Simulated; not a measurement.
The slab is C(100) 2x1 dimer surface, 2 rows of 3 dimers, 6 layers, bottom layer H-capped and fixed, every top atom capped by H; cell 10.1 x 7.5 Å; H removed to leave two bare sites on neighbouring dimers; about 4 Å thick over the host's atoms, 24 atoms held. These are PBE-D3(BJ) (plane waves to 420 eV, PAW) values and carry that method's errors. k mesh 1 x 2 x 1. Some slab states were started with spin and the others were run without it. Results hold for this slab, coverage and mesh. Energies are static: no zero-point or thermal part. Each state was relaxed from one prepared geometry.

One SiH4 a cell is brought to C(100)-2x1:H with two bare sites on neighbouring dimers. Relaxed result near the molecule:

```
atom    x (Å)   y (Å)  z (Å)
------  -----  ------  -----
C(1)    2.696   0.630  6.355
H(14)   3.095   0.631  7.376
C(17)   2.705   3.144  6.358
H(30)   3.128   3.143  7.372
H(46)   3.126  -1.888  7.373
C(48)   6.091   0.627  6.407
C(49)   7.764   0.629  6.353
C(50)   5.737   1.888  5.557
H(62)   8.218   0.629  7.354
C(63)   6.101   3.155  6.351
C(64)   7.745   3.146  6.352
C(65)   5.742   4.401  5.530
H(77)   8.171   3.148  7.365
C(78)   6.102   5.648  6.350
C(80)   5.738  -0.631  5.555
H(93)   5.679  -1.927  7.361
Si(a0)  5.519   0.599  8.236
H(a1)   5.679   3.185  7.361
H(a2)   6.715   0.495  9.131
H(a3)   4.766   1.819  8.658
H(a4)   4.630  -0.551  8.578
```

Q: What is the energy change on arrival against the free SiH4 and the slab before, and how much of it is dispersion?

A: -4.30 eV (negative: bound); the D3 term gives -0.47 eV of it. Bonds to the surface: C(48)-Si(a0) 1.92 Å, C(63)-H(a1) 1.10 Å. A bond of the molecule or of the site has already stretched, broken or formed on arrival.
